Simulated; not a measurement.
## Response to strain in KNbO3

Start from KNbO₃ in the cubic perovskite structure (space group Pm-3m, No. 221).

```yaml
crystal:
  lattice:
    - [3.98649, 0.00000, 0.00000]
    - [0.00000, 3.98649, 0.00000]
    - [0.00000, 0.00000, 3.98649]
  atoms:
    - { symbol: K, position: [0.00000, 0.00000, 0.00000] }
    - { symbol: Nb, position: [0.50000, 0.50000, 0.50000] }
    - { symbol: O, position: [0.00000, 0.50000, 0.50000] }
    - { symbol: O, position: [0.50000, 0.50000, 0.00000] }
    - { symbol: O, position: [0.50000, 0.00000, 0.50000] }
```

Cartesian axes are those of the cell as printed.

Strains are applied to the cell and any free atomic positions relax; under biaxial strain the out-of-plane vector relaxes too; under stress the whole cell relaxes.

Calculations: PBEsol (plane waves to 420 eV, PAW, no spin-orbit coupling).

```json
[
 {"variant": "base", "smallest direct gap": "2.18 eV", "band gap": "1.53 eV", "shortest interatomic distance": "1.993 Å"},
 {"variant": "biaxial strain +2.70 %, plane normal [001], relaxed out of plane", "smallest direct gap": "2.07 eV", "band gap": "1.39 eV", "shortest interatomic distance": "1.975 Å"},
 {"variant": "isotropic strain +1.92 %", "smallest direct gap": "2.08 eV", "band gap": "1.42 eV", "shortest interatomic distance": "2.032 Å"},
 {"variant": "tensor shear ε_yz = −1.62 %", "smallest direct gap": "2.07 eV", "band gap": "1.47 eV", "shortest interatomic distance": "1.993 Å"},
 {"variant": "tensor shear ε_xy = +0.79 %", "smallest direct gap": "2.13 eV", "band gap": "1.50 eV", "shortest interatomic distance": "1.993 Å"},
 {"variant": "uniaxial stress, 2 GPa tension along x", "smallest direct gap": "2.17 eV", "band gap": "1.52 eV", "shortest interatomic distance": "1.992 Å"},
 {"variant": "uniaxial stress, 1 GPa tension along x", "smallest direct gap": "2.18 eV", "band gap": "1.52 eV", "shortest interatomic distance": "1.992 Å"}
]
```

Stability under load was not tested beyond the relaxation. Many cubic perovskites are stable only at high temperature; tilts and polar distortions were not tested. This is not the structure that KNbO3 has at room temperature and ambient pressure.

The program is a first-principles code.
